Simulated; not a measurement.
## KBr: strain along the normal

KBr (rock salt, Fm-3m, 37.688 Å³/atom at rest) under an equal strain ε in the (001) plane with the normal axis free, as in a coherent film. PBE in a plane-wave DFT program (PAW, default set), 420 eV, 9×9×9 Γ-centred mesh, Fermi-Dirac smearing 0.05 eV; ions are relaxed within the symmetry of each cell.

Here s stands for strain and y for normal strain.

| strain (%) | normal strain (%) |
|---|---|
| -3.00 | ? |
| -1.50 | 0.51 |
| -1.00 | 0.34 |
| -0.50 | 0.17 |
| 0.00 | 0.00 |
| 0.50 | -0.16 |
| 1.00 | -0.33 |
| 1.50 | -0.49 |

Fit y of the 7 rows that show it with a straight line. Means: s 0, y 0.006. About the means, the sum of products is -2.3350 and the sum of squares of s is 7.0000; the slope is their ratio. Least squares gives y = 0.006 - 0.3336·s. Residuals (row less fit): 0.004, 0.000, -0.003, -0.006, 0.001, -0.002, 0.004; standard error 0.004 (degrees of freedom: 5). The slope, -0.33, is the elastic response of the normal axis, −2C12/C11 for this plane.

Task: Predict the withheld y at s = -3.00 from the fit, and compare with the calculation.

Result: y = 0.006 - 0.3336 × (-3.0) = 1.007%. The calculation gives 1.04%, 0.033% above the prediction (2.2 % of the range of y with this row counted in). The row lies outside the fitted rows, so this is an extrapolation. The residuals of the fitted rows are about as small as the rounding, but they are positive at both ends and negative at zero strain, a trace of curvature.

One order more, fitted to all 13 runs of the series, follows each within 0.01, so the miss is the next term of a smooth law. Rows are the converged runs of the series near zero and its far end; series whose fitted rows scatter by over a few per cent of the range, as at a crossing or softening among them, aren't shown in this form. Most that stay on the fit to the last digits aren't either.
